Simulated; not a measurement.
Start from SnTe in the rock salt structure (space group Fm-3m, No. 225; a = 6.3712 Å). Axes: x, y, z lie along the cube axes.

All numbers come from r2SCAN, no SOC, earlier PAW set.

For the base:

The shortest interatomic distance is 3.186 Å.

Modification: the cell is compressed by 4.03 % along z with no lateral relaxation, the atoms stay on their symmetric sites, where the forces vanish.

Problem. How does this affect the energy relative to the base?

Solution. The energy increases by 24 meV/atom.

The base is relaxed at zero pressure; only the compressed cell carries an imposed strain. Whether these cells are dynamically stable was not tested.
